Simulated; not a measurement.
**(Mg,Zn,Cd)O: CdMg4Zn3O8**

A 16-atom cell of (Mg,Zn,Cd)O started in the rock salt structure, site fractions Mg 0.500, Zn 0.375, Cd 0.125, short-range order -0.12 among the nearest mixed sites (0 is random, a negative value favours unlike neighbours), space group C2/m at the end, an ordered arrangement that its symmetry holds.

The mixing enthalpy is taken against the end members in the rock salt type (which need not be the stable form of ZnO), relaxed in the same cell and mesh.

Computed with PBE (plane waves to 420 eV, PAW). Scalar-relativistic, without spin–orbit coupling; PBE gaps are too small against experiment. Its k-point mesh 4×4×4, Fermi–Dirac width 0.01 eV.

- volume per atom = 10.40 Å³
- Mg–O bonds = 2.172 Å on average, from 2.159 to 2.184 (24)
- O–Zn bonds = 2.173 Å on average, from 2.103 to 2.209 (18)
- Cd–O bonds = 2.259 Å on average, from 2.256 to 2.264 (6)
- mixing enthalpy per site of the mixed sublattice = 86 meV
- departure of the mean lattice parameter from Vegard's line = +0.4 %
- PBE gap over the mesh and listed points off it = 1.10 eV

```yaml
crystal:
  lattice:
    - [0.00000, 4.36977, 4.36977]
    - [4.35873, 0.01212, 4.35765]
    - [4.37294, 4.37186, -0.00209]
  atoms:
    - { symbol: Mg, position: [0.00000, 0.00000, 0.00000] }
    - { symbol: Mg, position: [0.00000, 0.00000, 0.50000] }
    - { symbol: Zn, position: [0.00000, 0.50000, 0.00000] }
    - { symbol: Zn, position: [0.00000, 0.50000, 0.50000] }
    - { symbol: Cd, position: [0.50000, 0.00000, 0.00000] }
    - { symbol: Mg, position: [0.50000, 0.00000, 0.50000] }
    - { symbol: Zn, position: [0.50000, 0.50000, 0.00000] }
    - { symbol: Mg, position: [0.50000, 0.50000, 0.50000] }
    - { symbol: O, position: [0.24082, 0.25354, 0.26483] }
    - { symbol: O, position: [0.24428, 0.25570, 0.73886] }
    - { symbol: O, position: [0.23885, 0.74430, 0.26114] }
    - { symbol: O, position: [0.25005, 0.75428, 0.74562] }
    - { symbol: O, position: [0.74995, 0.24572, 0.25438] }
    - { symbol: O, position: [0.76115, 0.25570, 0.73886] }
    - { symbol: O, position: [0.75572, 0.74430, 0.26114] }
    - { symbol: O, position: [0.75918, 0.74646, 0.73517] }
```
